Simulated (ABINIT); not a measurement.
ABINIT is run on SiC (P6_3mc, 12 atoms in the cell), and the run fails. The aim is a self-consistent single point with DFT, PBE, plane waves, norm-conserving pseudopotentials (PseudoDojo nc-sr-05 PBE standard).

Cell that was meant: a = 3.1249 Å, b = 3.1249 Å, c = 15.3351 Å, α = 90.00°, β = 90.00°, γ = 120.00°.

Part of the input:

```
         2.9526246355    1.7046982630    6.0276687928
         2.9526246355    1.7046982630   15.6928038685
         0.0000003162    3.4093970736    1.2032154244
ixc 11
occopt 1
nband 27
kptopt 1
```

Output (repeated stretches shortened):

```
 Netcdf library supports MPI-IO
-instrng: 38 lines of input have been read from file run.abi

 For atom type 1, psp file is ./Si.upf
 For atom type 2, psp file is ./C.upf

 inpspheads: deduce mpsang = 3, n1xccc = 2501.

=======================================================
 invars1m : enter jdtset= 0
 ingeo: takes atomic coordinates from input array xcart

--- !COMMENT
src_file: m_symfind.F90
src_line: 823
message: |
    The tolerance on symmetries =   1.000E-05 is bigger than 1.0e-8.
    In order to avoid spurious effects, the atomic coordinates have been
    symmetrized before storing them in the dataset internal variable.
    So, do not be surprised by the fact that your input variables (xcart, xred, ...)
    do not correspond exactly to the ones echoed by ABINIT, the latter being used to do the calculations.
    This is not a problem per se.
    Still, in order to avoid this symmetrization (e.g. for specific debugging/development), decrease tolsym to 1.0e-8 or lower,
    or (much preferred) use input primitive vectors that are accurate to better than 1.0e-8.
    This message will only be printed once, even if there are other datasets where tolsym is bigger than 1.0e-8.
...

 symlatt: the Bravais lattice is hP (primitive hexagonal)
 symspgr: spgroup= 186  P6_3 m c   (=C6v^4)
 symspgr: optical characteristics = uniaxial
 Optical axis (in reduced coordinates, real space ) :   0   0   1

--- !ERROR
src_file: m_invars2.F90
src_line: 837
mpi_rank: 0
message: |
    The input keyword "ecut" is compulsory !
    Action: add a value for "ecut" in the input file.
...

 abinit_abort: decision taken to exit. Check above messages for more info
Abort(13) on node 0 (rank 0 in comm 0): application called MPI_Abort(MPI_COMM_WORLD, 13) - process 0

--- !ERROR
src_file: m_invars2.F90
src_line: 837
mpi_rank: 0
message: |
    The input keyword "ecut" is compulsory !
    Action: add a value for "ecut" in the input file.
...
```

### Question
From the messages shown, name the fault and mend the input.

### Answer
The fault is no plane-wave cutoff. The cutoff has no default. To fix it, give the cutoff. The program stopped before any SCF iteration.

The sound input it was made from differs as follows (other fixes are possible):
```diff
+ecut 1116 eV
```

With that input, the run converged in 14 iterations: free energy E − TS -1676.61 eV; top of the valence band (on the code's own zero) 6.46 eV; gap on the k-point mesh 2.29 eV; pressure -5.79 GPa; largest force (vector length) 0.024 eV/Å (DFT, PBE, plane waves, norm-conserving pseudopotentials (PseudoDojo nc-sr-05 PBE standard)).

On the sound input: the starting cell comes from a database of computed structures (which also holds hypothetical and non-ambient phases and stackings), without a prior relaxation at this level. Its lattice was rescaled by a random factor within 2.5 % of one. With a pressure of about -6 GPa the cell is away from its equilibrium volume at this level.
